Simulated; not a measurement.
This concerns the energy of the reaction as written. Reaction: 2 cell B → cell A. A negative value means that the right-hand side lies lower.

Cell A: a slab of ZnO (wurtzite, P6₃mc) cut along (0001), 4 atoms, hexagonal cell of 3.25 Å (9.2 Å²), symmetry P-3m1, 2.5 Å thick under 16 Å of vacuum, in-plane vectors held at the crystal's; planes from bottom to top: ZnO × 2; added, foreign or displaced atoms, within the planes: O bound to 3 Zn at 1.88 Å; spin state with PBE: run without spin, k-point mesh 16×16×1.
```
CELL_PARAMETERS angstrom
      3.25470     0.00000     0.00000
     -1.62735     2.81865     0.00000
      0.00000     0.00000    18.39371
ATOMIC_POSITIONS crystal
  Zn 0.33333 0.66667 0.43493
  O  0.66667 0.33333 0.43114
  O  0.33333 0.66667 0.56886
  Zn 0.66667 0.33333 0.56507
```

Cell B: a sheet of composition ZnO built on ZnO (wurtzite, P6₃mc) (0001), with 1 atoms on that crystal's sites, 2 atoms, hexagonal cell of 3.25 Å (9.2 Å²), symmetry P-6m2, 0.0 Å thick under 16 Å of vacuum, in-plane vectors held at the crystal's; planes from bottom to top: ZnO, all atoms in one plane; spin state with PBE: run without spin, k-point mesh 16×16×1.
```xyz
2
Lattice="3.2547 0.0000 0.0000 -1.6273 2.8186 0.0000 0.0000 0.0000 16.0000" Properties=species:S:1:pos:R:3 pbc="T T T"
Zn     0.0000     1.8791     8.0000
O      1.6273     0.9395     8.0000
```

Plane-wave PAW calculations with the program, its default PAW set, cutoff 420 eV, 500 eV for r2SCAN. The structures are at rest with PBE+D3(BJ), within the held lattices; other levels are single points on them. Neutral cells; Fermi-Dirac smearing of at most 0.10 eV in the solids, energies taken to zero width. The lattices are those relaxed with PBE+D3(BJ) or held as stated, so at other levels the solids can be strained, which adds to the spread. A dispersion term (D3(BJ), or D4 for r2SCAN) was computed beside these levels and is taken off wherever the name lacks it. Static lattices, no vibrational contributions. Values are for these cell sizes. Cell A has symmetry P-3m1 and got no random move, so less symmetric positions, which may lie lower, weren't tried. Cell B has symmetry P-6m2 and got no random move, so less symmetric positions, which may lie lower, weren't tried.

What is the computed value (r2SCAN)?

-0.48 eV, for 2 cell B → cell A.

List the value at the remaining levels and say how far they part.


| Method | value (eV) | less r2SCAN |
|---|---|---|
| PBE | -0.20 | 0.28 |
| PBE+D3(BJ) | -0.45 | 0.03 |
| r2SCAN+D4 | -0.58 | -0.10 |

The levels span 0.38 eV, from r2SCAN+D4 (-0.58) to PBE (-0.20).
